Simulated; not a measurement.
## (BaZrO3)3/(BaSnO3)4 cubic perovskite (001) superlattice on BaZrO3 (untilted and non-polar, as the cell's symmetry holds it, where a distortion can lie lower)

A (001) superlattice of 3 unit cells of BaZrO3 and 4 of BaSnO3 (both in the cubic perovskite type), in-plane lattice that of BaZrO3; the cell holds Ba7O21Zr3Sn4 (untilted and non-polar, as the cell's symmetry holds it, where a distortion can lie lower).

All values below come from PBE (plane waves to 420 eV, PAW). Spin–orbit coupling is left out. Its k-point mesh 7×7×1, Fermi–Dirac width 0.01 eV.

The period is 29.23 Å and the in-plane lattice vector is 4.227 Å. The PBE gap of the superlattice over the mesh and listed points off it is 0.81 eV.

```yaml
crystal:
  lattice:
    - [4.22725, 0.00000, 0.00000]
    - [0.00000, 4.22725, 0.00000]
    - [0.00000, 0.00000, 29.23009]
  atoms:
    - { symbol: Ba, position: [0.00000, 0.00000, 0.00027] }
    - { symbol: O, position: [0.50000, 0.50000, 0.00071] }
    - { symbol: Zr, position: [0.50000, 0.50000, 0.07301] }
    - { symbol: O, position: [0.50000, 0.00000, 0.07327] }
    - { symbol: O, position: [0.00000, 0.50000, 0.07327] }
    - { symbol: Ba, position: [0.00000, 0.00000, 0.14488] }
    - { symbol: O, position: [0.50000, 0.50000, 0.14494] }
    - { symbol: Zr, position: [0.50000, 0.50000, 0.21727] }
    - { symbol: O, position: [0.50000, 0.00000, 0.21727] }
    - { symbol: O, position: [0.00000, 0.50000, 0.21727] }
    - { symbol: Ba, position: [0.00000, 0.00000, 0.28965] }
    - { symbol: O, position: [0.50000, 0.50000, 0.28959] }
    - { symbol: Zr, position: [0.50000, 0.50000, 0.36152] }
    - { symbol: O, position: [0.50000, 0.00000, 0.36126] }
    - { symbol: O, position: [0.00000, 0.50000, 0.36126] }
    - { symbol: Ba, position: [0.00000, 0.00000, 0.43427] }
    - { symbol: O, position: [0.50000, 0.50000, 0.43382] }
    - { symbol: Sn, position: [0.50000, 0.50000, 0.50449] }
    - { symbol: O, position: [0.50000, 0.00000, 0.50420] }
    - { symbol: O, position: [0.00000, 0.50000, 0.50420] }
    - { symbol: Ba, position: [0.00000, 0.00000, 0.57548] }
    - { symbol: O, position: [0.50000, 0.50000, 0.57544] }
    - { symbol: Sn, position: [0.50000, 0.50000, 0.64635] }
    - { symbol: O, position: [0.50000, 0.00000, 0.64632] }
    - { symbol: O, position: [0.00000, 0.50000, 0.64632] }
    - { symbol: Ba, position: [0.00000, 0.00000, 0.71727] }
    - { symbol: O, position: [0.50000, 0.50000, 0.71727] }
    - { symbol: Sn, position: [0.50000, 0.50000, 0.78819] }
    - { symbol: O, position: [0.50000, 0.00000, 0.78821] }
    - { symbol: O, position: [0.00000, 0.50000, 0.78821] }
    - { symbol: Ba, position: [0.00000, 0.00000, 0.85905] }
    - { symbol: O, position: [0.50000, 0.50000, 0.85909] }
    - { symbol: Sn, position: [0.50000, 0.50000, 0.93004] }
    - { symbol: O, position: [0.50000, 0.00000, 0.93033] }
    - { symbol: O, position: [0.00000, 0.50000, 0.93033] }
```
